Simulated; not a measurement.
**Short convergence ladders for TaS2 (P-3m1, 3 atoms in the cell)**

```yaml
crystal:
  lattice:
    - [3.39301, 0.00000, 0.00000]
    - [-1.69650, 2.93843, 0.00000]
    - [0.00000, 0.00000, 6.18648]
  atoms:
    - { symbol: Ta, position: [0.00000, 0.00000, 0.00000] }
    - { symbol: S, position: [0.66667, 0.33333, 0.75428] }
    - { symbol: S, position: [0.33333, 0.66667, 0.24572] }
```

Base method: PBEsol, default PAW files made with PBE (plane waves).

Base settings: basis.ecutwfc = 420 eV; kpoints.mp_grid.grid = 11 11 6; hamiltonian.xc = pbesol; hamiltonian.pseudopotentials = {kind: paw} (the program's default PAW files); scf.occupations.method = gaussian; scf.occupations.width = 0.1 eV.

Core times come from one kind of shared machine, to one figure; runs under 30 s give none.

**Zone-centre phonons against the cutoff**

In this ladder: phonons.method = dfpt.

The mesh stays at the base's, so the ladder's end is converged at best in this setting alone.

Frequencies are those of the unrelaxed cell, without the LO-TO term of polar crystals.

Only quantities that move along the ladder and can be compared are tabulated.

| basis.ecutwfc | highest zone-centre frequency (cm⁻¹) | lowest optical frequency (cm⁻¹) | core time / last (rough) |
|---|---|---|---|
| 210 eV | 351.3 | 197.2 | – |
| 250 eV | 357.4 | 207.5 | 0.2 |
| 295 eV | 358.2 | 208.6 | 0.3 |
| 355 eV | 357.8 | 208.2 | 0.4 |
| 420 eV | 357.8 | 208.2 | 0.5 |
| 505 eV | 357.7 | 208.1 | 0.7 |
| 630 eV | 357.8 | 208.2 | 1 |

Coarsest basis.ecutwfc that holds the highest zone-centre frequency within 5 cm⁻¹ of the last step, with all finer ones: 250 eV, at about 0.2 of the last step's time; the step before is off by 6.4 cm⁻¹.

Coarsest basis.ecutwfc that holds the lowest optical frequency within 1 cm⁻¹ of the last step, with all finer ones: 250 eV, at about 0.2 of the last step's time; the step before is off by 11 cm⁻¹.

**The force threshold of a relaxation**

On TaS2 (P3m1, 3 atoms in the cell): one atom moved by 0.15 angstrom.

In this ladder: relax = atoms.

The mesh stays at the base's, so the ladder's end is converged at best in this setting alone.

Only quantities that move along the ladder and can be compared are tabulated.

| relax.f_tol | free energy less the last step's (meV/atom) | largest force left (eV/Å) | relaxation steps |
|---|---|---|---|
| 0.2 eV/Å | 0.13 | 0.0756 | 4 |
| 0.1 eV/Å | 0.14 | 0.0790 | 4 |
| 0.05 eV/Å | 0.01 | 0.0199 | 4 |
| 0.03 eV/Å | 0.01 | 0.0215 | 4 |
| 0.02 eV/Å | 0.00 | 0.0003 | 5 |
| 0.01 eV/Å | 0.00 | 0.0003 | 5 |
| 0.005 eV/Å | 0.00 | 0.0002 | 5 |
| 0.002 eV/Å | 0.00 | 0.0003 | 6 |
| 0.001 eV/Å | 0.00 | 0.0003 | 6 |

Coarsest relax.f_tol that holds the free energy within 0.05 meV/atom of the last step, with all finer ones: 0.05 eV/Å; the step before is off by 0.14 meV/atom.

Coarsest relax.f_tol that holds the largest force left within 0.01 eV/Å of the last step, with all finer ones: 0.02 eV/Å; the step before is off by 0.021 eV/Å.

On the base run: the starting cell comes from a database of computed structures (which also holds hypothetical and non-ambient phases and stackings), without a prior relaxation at this level. Its lattice was rescaled by up to half a per cent. Spin polarisation is off; with an odd number of electrons in the cell that forces a metal, and a magnetic state may lie lower. In the base run, with a pressure of about -4 GPa the cell is away from its equilibrium volume at this level.

Keys are those of the program.
